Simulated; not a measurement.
A geometry from early in the relaxation of the (110) surface of bcc Nb in its 1x1 cell, outermost plane spacing 2.34 Å in the ideal cut.

```yaml
crystal:
  lattice:
    - [2.86732, 0.00000, 0.00000]
    - [-0.95577, 2.70334, 0.00000]
    - [0.00000, 0.00000, 30.50000]
  atoms:
    - { symbol: Nb, position: [0.50000, 0.50000, 0.26972] }
    - { symbol: Nb, position: [0.00000, 0.00000, 0.34648] }
    - { symbol: Nb, position: [0.50000, 0.50000, 0.42324] }
    - { symbol: Nb, position: [0.00000, 0.00000, 0.50000] }
    - { symbol: Nb, position: [0.50000, 0.50000, 0.57676] }
    - { symbol: Nb, position: [0.00000, 0.00000, 0.65352] }
    - { symbol: Nb, position: [0.50000, 0.50000, 0.73028] }
```

Slab: 7 atoms, 14.0 Å thick at the start; k 14x14x1, smearing 0.1 eV, dipole-corrected; one frame; start symmetry kept, larger cells not searched; no spin, no spin-orbit, no U.

Which of the free atoms feel forces over three tenths of the largest in PBE, and what are they?



```csv
atom,Fx (eV/Å),Fy,Fz
Nb1,0.00,0.00,0.40
Nb2,0.00,0.00,-0.40
Nb6,0.00,0.00,0.40
Nb7,0.00,0.00,-0.40
```
